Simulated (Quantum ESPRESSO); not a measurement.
## Input and output of a self-consistent single point for a sheet of ZrS2 (3 atoms in the cell) (Quantum ESPRESSO)

Level of theory: PBE, PseudoDojo standard norm-conserving (PBE) pseudopotentials (plane waves; Quantum ESPRESSO).

Input as run:

```fortran
&control
    calculation = 'scf'
    prefix = 'ZrS2'
    outdir = './work'
    pseudo_dir = './'
    tprnfor = .true.
    tstress = .true.
/
&system
    ibrav = 0
    nat = 3
    ntyp = 2
    ecutwfc = 70
    occupations = 'smearing'
    smearing = 'cold'
    degauss = 0.0036749
/
&electrons
    conv_thr = 1.0e-11
    mixing_beta = 0.4
/
ATOMIC_SPECIES
Zr    91.2240  Zr.upf
S     32.0600  S.upf
CELL_PARAMETERS angstrom
   3.6833534220     0.0000000000     0.0000000000
  -1.8416767110     3.1898776346     0.0000000000
   0.0000000000     0.0000000000    16.9473320000
ATOMIC_POSITIONS crystal
Zr    0.0000000000    0.0000000000    0.5000000000
S     0.3333333333    0.6666666667    0.5869560000
S     0.6666666667    0.3333333333    0.4130440000
K_POINTS automatic
8 8 1  0 0 0
```

The program printed (abridged):

```
     Message from routine setup:
     using ibrav=0 with symmetry is DISCOURAGED, use correct ibrav instead
     G-vector sticks info
     --------------------
     sticks:   dense  smooth     PW     G-vecs:    dense   smooth      PW
     Sum         931     931    265               106377   106377   16147

     bravais-lattice index     =            0
     lattice parameter (alat)  =       6.9605  a.u.
     unit-cell volume          =    1343.7403 (a.u.)^3
     number of atoms/cell      =            3
     number of atomic types    =            2
     number of electrons       =        24.00
     number of Kohn-Sham states=           16
     kinetic-energy cutoff     =      70.0000  Ry
     charge density cutoff     =     280.0000  Ry
     scf convergence threshold =      1.0E-11
     mixing beta               =       0.4000
     number of iterations used =            8  plain     mixing
     Exchange-correlation= PBE
                           (   1   4   3   4   0   0   0)

     crystal axes: (cart. coord. in units of alat)
               a(1) = (   1.000000   0.000000   0.000000 )
               a(2) = (  -0.500000   0.866025   0.000000 )
               a(3) = (   0.000000   0.000000   4.601061 )

     reciprocal axes: (cart. coord. in units 2 pi/alat)
               b(1) = (  1.000000  0.577350 -0.000000 )
               b(2) = (  0.000000  1.154701  0.000000 )
               b(3) = (  0.000000 -0.000000  0.217341 )

     ./Zr.upf
     Pseudo is Norm-conserving + core correction, Zval = 12.0
     Using radial grid of 1622 points,  6 beta functions with:

     ./S.upf
     Pseudo is Norm-conserving + core correction, Zval =  6.0
     Using radial grid of 1148 points,  6 beta functions with:

     atomic species   valence    mass     pseudopotential
     Zr               12.00    91.22400     Zr( 1.00)
     S                 6.00    32.06000     S ( 1.00)

     12 Sym. Ops., with inversion, found

   Cartesian axes

     site n.     atom                  positions (alat units)
         1        Zr     tau(   1) = (   0.0000000   0.0000000   2.3005303  )
         2        S      tau(   2) = (  -0.0000000   0.5773503   2.7006201  )
         3        S      tau(   3) = (   0.5000000   0.2886751   1.9004404  )

     number of k points=    10  Marzari-Vanderbilt smearing, width (Ry)=  0.0037
                       cart. coord. in units 2pi/alat
        k(    1) = (   0.0000000   0.0000000   0.0000000), wk =   0.0312500
        k(    2) = (   0.0000000   0.1443376   0.0000000), wk =   0.1875000
        k(    3) = (   0.0000000   0.2886751   0.0000000), wk =   0.1875000
   [... 7 lines left out ...]

     Dense  grid:   106377 G-vectors     FFT dimensions: (  40,  40, 180)

     Initial potential from superposition of free atoms

     starting charge      23.9976, renormalised to      24.0000

     negative rho (up, down):  2.152E-05 0.000E+00

     Self-consistent Calculation

     iteration #  1     ecut=    70.00 Ry     beta= 0.40
     Davidson diagonalization with overlap
     ethr =  1.00E-02,  avg # of iterations =  3.4

     Threshold (ethr) on eigenvalues was too large:
     Diagonalizing with lowered threshold

     Davidson diagonalization with overlap
     ethr =  9.14E-04,  avg # of iterations =  1.5

     negative rho (up, down):  3.086E-06 0.000E+00

     total energy              =    -145.55448073 Ry
     estimated scf accuracy    <       0.21786260 Ry

     iteration #  2     ecut=    70.00 Ry     beta= 0.40
     Davidson diagonalization with overlap
     ethr =  9.08E-04,  avg # of iterations =  2.4

     negative rho (up, down):  1.372E-06 0.000E+00

     total energy              =    -145.58603679 Ry
     estimated scf accuracy    <       0.05610305 Ry

     iteration #  3     ecut=    70.00 Ry     beta= 0.40
     Davidson diagonalization with overlap
     ethr =  2.34E-04,  avg # of iterations =  2.0

     negative rho (up, down):  4.276E-07 0.000E+00

     total energy              =    -145.59829056 Ry
     estimated scf accuracy    <       0.00797995 Ry

   [... 8 blocks of this kind left out ...]

     iteration # 12     ecut=    70.00 Ry     beta= 0.40
     Davidson diagonalization with overlap
     ethr =  8.58E-12,  avg # of iterations =  1.3

     total energy              =    -145.59928397 Ry
     estimated scf accuracy    <          6.3E-10 Ry

     iteration # 13     ecut=    70.00 Ry     beta= 0.40
     Davidson diagonalization with overlap
     ethr =  2.61E-12,  avg # of iterations =  2.6

     End of self-consistent calculation

          k = 0.0000 0.0000 0.0000 ( 13309 PWs)   bands (ev):

   -50.8123 -28.8541 -28.7127 -28.7127 -14.1652 -13.0813  -5.5056  -4.3653
    -4.3653  -2.6717  -1.8460  -1.8460  -0.1711  -0.1711   0.6732   3.2406

          k = 0.0000 0.1443 0.0000 ( 13296 PWs)   bands (ev):

   -50.8098 -28.8463 -28.7490 -28.7205 -14.0161 -13.0994  -5.3155  -4.6516
    -4.2793  -2.7390  -2.3758  -2.2178  -0.1172   0.2906   0.8929   2.6923

   [... 8 blocks of this kind left out ...]

     the Fermi energy is    -1.0872 ev

!    total energy              =    -145.59928397 Ry
     estimated scf accuracy    <          4.8E-12 Ry
     smearing contrib. (-TS)   =      -0.00000000 Ry
     internal energy E=F+TS    =    -145.59928397 Ry

     The total energy is F=E-TS. E is the sum of the following terms:
     one-electron contribution =    -555.56195797 Ry
     hartree contribution      =     278.31383474 Ry
     xc contribution           =     -32.55260286 Ry
     ewald contribution        =     164.20144211 Ry

     convergence has been achieved in  13 iterations

     Forces acting on atoms (cartesian axes, Ry/au):

     atom    1 type  1   force =     0.00000000    0.00000000    0.00000000
     atom    2 type  2   force =     0.00000000    0.00000000   -0.01012473
     atom    3 type  2   force =     0.00000000    0.00000000    0.01012473

     Total force =     0.014319     Total SCF correction =     0.000004

          total   stress  (Ry/bohr**3)                   (kbar)     P=       -4.15
  -0.00002129  -0.00000000  -0.00000000           -3.13       -0.00       -0.00
  -0.00000000  -0.00002129  -0.00000000           -0.00       -3.13       -0.00
  -0.00000000  -0.00000000  -0.00004201           -0.00       -0.00       -6.18

   JOB DONE.
```

The run converged in 13 iterations.

The starting cell was generated: these elements placed on a structure prototype, without a prior relaxation; it need not be a known phase or ordering of this composition. Its lattice was rescaled in the plane by a random factor within 2.5 % of one.

Cost on one core of a shared machine: roughly 40 s.
